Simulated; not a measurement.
A 28-atom cell of (Si,Ge)3N4 started in the spinel nitride structure, site fractions Si 0.833, Ge 0.167, short-range order +0.10 in the first shell of the mixed sites (0 is random, a negative value favours unlike neighbours), space group Pm at the end. The mixed sublattice has 12 sites.

The mixing enthalpy is taken against the end members in the spinel nitride type (which need not be the stable form of N4Si3 and Ge3N4), relaxed in the same cell and mesh.

Values marked by level come from PBE (plane waves to 420 eV, PAW); PBE with spin-orbit coupling (plane waves to 420 eV, PAW); HSE06 (plane waves to 420 eV, PAW). Geometries and values that name no level are of the first. Values not marked SOC have no spin–orbit coupling; PBE gaps are too small against experiment. Its k-point mesh 4×4×3, Fermi–Dirac width 0.01 eV. HSE06 ran on meshes of its own (3×3×2); its edges and gaps are taken over the mesh and over extra points off it, mostly where PBE has its edges.

| cell | energy at zero smearing (eV) |
|---|---|
| N4Si3 | -13799.599 |
| Ge3N4 | -57681.189 |
| GeN8Si5 | -21112.986 |

Work out the mixing enthalpy per mixed site and the interaction parameter Ω of a regular solution.

With x = 2/12 of the second end member, ΔH = [-21112.986 − 10/12 × (-13799.599) − 2/12 × (-57681.189)] / 12 = 18 meV against the separate end members. Ω = ΔH / x(1 − x) = 126 meV.
